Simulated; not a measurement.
**(CdS)7/(CuBr)7 zinc blende (110) superlattice on Ge (CdS held in this type, which need not be the stable form) (the substrate's cell is 0.3 % off cubic on its mesh, so the two in-plane strains differ)**

A (110) superlattice of 7 layers of CdS and 7 of CuBr (both in the zinc blende type), in-plane lattice that of Ge; the cell holds Cd7S7Cu7Br7 (CdS held in this type, which need not be the stable form); the substrate's cell, relaxed on its own mesh, departs from cubic by 0.3 %.

Computed with PBE (plane waves to 420 eV, PAW). No spin–orbit coupling; PBE gaps are too small against experiment. Its k-point mesh 6×4×1, Fermi–Dirac width 0.01 eV.

```
Property                                                                                                                   Result
-----------------------------------------------------------------------  --------------------------------------------------------
period                                                                                                                    29.23 Å
in-plane lattice vector                                                                                                   4.078 Å
strain of bulk CdS held on this lattice, in plane and along the normal                            -2.68 and -2.95 %, then +2.86 %
strain of bulk CuBr held on this lattice, in plane and along the normal                           +0.77 and +0.49 %, then -0.61 %
PBE gap of the superlattice over the mesh and listed points off it       under 0.05 eV, a closing that PBE's small gaps can cause
```

```yaml
crystal:
  lattice:
    - [4.07765, 0.00000, 0.00000]
    - [0.00000, 5.75065, 0.00000]
    - [0.00000, 0.00000, 29.23168]
  atoms:
    - { symbol: Cd, position: [0.00000, 0.01260, 0.00364] }
    - { symbol: S, position: [0.50000, 0.26519, 0.99666] }
    - { symbol: Cd, position: [0.50000, 0.48978, 0.07180] }
    - { symbol: S, position: [0.00000, 0.75367, 0.07350] }
    - { symbol: Cd, position: [0.00000, 0.99281, 0.14714] }
    - { symbol: S, position: [0.50000, 0.25582, 0.14636] }
    - { symbol: Cd, position: [0.50000, 0.49094, 0.22046] }
    - { symbol: S, position: [0.00000, 0.75400, 0.22046] }
    - { symbol: Cd, position: [0.00000, 0.99281, 0.29379] }
    - { symbol: S, position: [0.50000, 0.25582, 0.29457] }
    - { symbol: Cd, position: [0.50000, 0.48978, 0.36913] }
    - { symbol: S, position: [0.00000, 0.75367, 0.36743] }
    - { symbol: Cd, position: [0.00000, 0.01260, 0.43729] }
    - { symbol: S, position: [0.50000, 0.26519, 0.44427] }
    - { symbol: Cu, position: [0.50000, 0.47609, 0.50724] }
    - { symbol: Br, position: [0.00000, 0.73858, 0.51669] }
    - { symbol: Cu, position: [0.00000, 0.00781, 0.58351] }
    - { symbol: Br, position: [0.50000, 0.25216, 0.58232] }
    - { symbol: Cu, position: [0.50000, 0.50361, 0.65114] }
    - { symbol: Br, position: [0.00000, 0.75071, 0.65191] }
    - { symbol: Cu, position: [0.00000, 0.00560, 0.72046] }
    - { symbol: Br, position: [0.50000, 0.25175, 0.72046] }
    - { symbol: Cu, position: [0.50000, 0.50361, 0.78978] }
    - { symbol: Br, position: [0.00000, 0.75071, 0.78902] }
    - { symbol: Cu, position: [0.00000, 0.00781, 0.85742] }
    - { symbol: Br, position: [0.50000, 0.25216, 0.85861] }
    - { symbol: Cu, position: [0.50000, 0.47609, 0.93369] }
    - { symbol: Br, position: [0.00000, 0.73858, 0.92424] }
```
